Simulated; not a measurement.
Results of PBE (PAW) for CsCl-type AlRh (cell taken from a computed entry).

Settings: plane-wave cutoff 520 eV, no spin polarisation, scalar-relativistic PAW data made under PBE.

Computed at the level's own relaxed cell.

What does this level give for the lattice parameter a?


* **lattice parameter a**: 3.001 Å

Note: the relaxation could not lower the start's symmetry, so the cell can be a saddle point above a distorted one.

The computed numbers hold no vibrational or temperature effects.
